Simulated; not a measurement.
AlP (I-4m2), PBEsol with spin-orbit coupling, rigid bands: Condition of this run: uniaxial stress zz = 2 GPa (compression positive) (the target of the relaxation). band gap 1.21 eV, N_c = 6.01e18 cm⁻³ and N_v = 1.18e19 cm⁻³ at 300 K, conductivity masses along x (a = (0.00, 2.76, 2.66) Å; b = (2.76, 0.00, 2.66) Å; c = (2.76, 2.76, 0.00) Å) of 0.272 mₑ (electrons) and 0.642 mₑ (holes). Take k_BT = 0.02585 eV.

Task: What thermal injection velocity √(2k_BT/πm) limits a ballistic channel along the direction named?

Result: 1.03e7 cm/s for electrons and 6.71e6 cm/s for holes, a ratio of √(m_h/m_e) = 1.54, for dilute carriers.

Task: What built-in voltage has an abrupt junction with N_A = 1e16 and N_D = 1e18 cm⁻³, all dopants ionised?

Result: V_bi = E_g/e − (k_BT/e) ln(N_c N_v/(N_A N_D)) = 1.21 − 0.02585 × 8.87 = 0.98 V. It follows the computed gap one for one.

Task: A film of it is 8 nm thick, with its normal along the direction named. Estimate the confinement energies in an infinite well.

Result: ħ²π²/(2m t²) = 0.376 eV·nm²/(m/mₑ × t²) gives 21.6 meV for electrons and 9.15 meV for holes, so the gap would widen to about 1.24 eV. Finite barriers and nonparabolic bands lower this, and with several valleys or bands the heaviest mass along the normal sets the lowest level, not this average.

Rigid, parabolic bands with the computed gap; masses take one relaxation time for all states.
